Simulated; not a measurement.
The parent structure is ZnCu in the CsCl type structure (space group Pm-3m, No. 221; a = 2.9642 Å; relaxed with 0.1 eV smearing). Axes: x, y, z lie along the cube axes.

The values are results of PBE (PAW; 420 eV plane waves; scalar-relativistic without spin-orbit coupling), not measurements.

One thing is altered: compressive biaxial strain of 1.67 % in the plane normal to [111], as in epitaxy on a mismatched substrate; the out-of-plane cell vector and the atoms relax.

Q: What happens to the energy relative to the base, out-of-plane strain and in-plane stress?

A: The energy rises by 6.1 meV/atom; the out-of-plane strain is +0.93 %; the mean in-plane stress (compression positive) amounts to +4.6 GPa.

No phonon test of stability was made. All final runs are without spin polarisation.
